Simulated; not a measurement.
The parent structure is Na in the bcc (W type) structure (space group Im-3m, No. 229).

```
CELL_PARAMETERS angstrom
     -2.11099     2.11099     2.11099
      2.11099    -2.11099     2.11099
      2.11099     2.11099    -2.11099
ATOMIC_POSITIONS crystal
  Na 0.00000 0.00000 0.00000
```

The other end (x = 1) is K in the bcc (W type) structure (space group Im-3m, No. 229): 76.33 Å³/atom, gap zero.

The values are results of r2SCAN (plane waves to 500 eV, PAW, without spin-orbit coupling), not measurements.

Base values:

- Volume per atom: 37.63 Å³

Modification: K replaces 25.0 % of the Na, ordered in a cell of 4 atoms (starting symmetry Immm) and fully relaxed.

Tabulated Pauling electronegativity and covalent radius: Na 0.93, 1.66 Å; K 0.82, 2.03 Å.

Starting cell:

```
CELL_PARAMETERS angstrom
      0.00000     0.00000    -4.55658
     -4.55658     4.55658     0.00000
      6.83487     2.27829     2.27829
ATOMIC_POSITIONS crystal
  Na 0.00000 0.00000 0.00000
  Na 0.50000 0.50000 0.00000
  Na 0.25000 0.75000 0.50000
  K  0.75000 0.25000 0.50000
```

Q: What happens to the volume per atom and mixing energy?

A: The volume per atom rises by 8.58 Å³, from 37.63 Å³ to 46.21 Å³; the mixing energy is +0.03 eV/atom (to 0.01 eV only: unlike meshes or grids).

These are small ordered cells, not random alloys; other orderings at the same x differ. No phonon test of stability was made.

The program is a quantum-chemistry and plane-wave code.
